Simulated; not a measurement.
Energy of InP (space group No. 129) less that of zinc-blende InP, by level of theory

The No. 129 phase (P4/nmm) is a hypothetical tetragonal structure, relaxed from a litharge-type start. No measured value is used here.

Problem. Put these levels in order of the energy of InP (space group No. 129) less that of zinc-blende InP that they give for InP, smallest first: PBE, PBE-D3(BJ), PBEsol.

Solution. PBE-D3(BJ) (338 meV/atom), PBEsol (343 meV/atom), PBE (401 meV/atom)

Each level is taken at its own relaxed cell. The program's density-functional and Hartree–Fock values are scalar-relativistic unless marked +SOC, with PAW data made under PBE.
